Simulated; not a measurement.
The parent structure is Sn in the diamond structure (space group Fd-3m, No. 227; a = 6.6554 Å; relaxed with 0.1 eV smearing). Axes: x, y, z lie along the cube axes.

All numbers come from PBE (PAW, scalar-relativistic without spin-orbit coupling).

Strains are applied to the cell and any free atomic positions relax; under biaxial strain the out-of-plane vector relaxes too.

One change was made to it. Results:

The pressure (mean of the normal stresses, compression positive) goes from zero to -1.2 GPa; the energy increases by 8.8 meV/atom.

Task: Which change produced these results?
(A) strain tensor (xx, yy, zz, yz, xz, xy) = (−0.67, −1.79, +1.68, +0.98, +0.14, −0.49) %
(B) uniaxial strain ε_zz = +1.82 %
(C) uniaxial strain ε_zz = +3.85 %
(D) biaxial strain −3.96 %, plane normal [001], relaxed out of plane
(E) biaxial strain −2.10 %, plane normal [001], relaxed out of plane

Result: C, uniaxial strain ε_zz = +3.85 %. For comparison, the energy relative to the base in the other runs: strain tensor (xx, yy, zz, yz, xz, xy) = (−0.67, −1.79, +1.68, +0.98, +0.14, −0.49) % gives +3.8 meV/atom; biaxial strain −3.96 %, plane normal [001], relaxed out of plane gives +22 meV/atom; biaxial strain −2.10 %, plane normal [001], relaxed out of plane gives +6.0 meV/atom; uniaxial strain ε_zz = +1.82 % gives +2.0 meV/atom.

Stability against distortions was not tested.
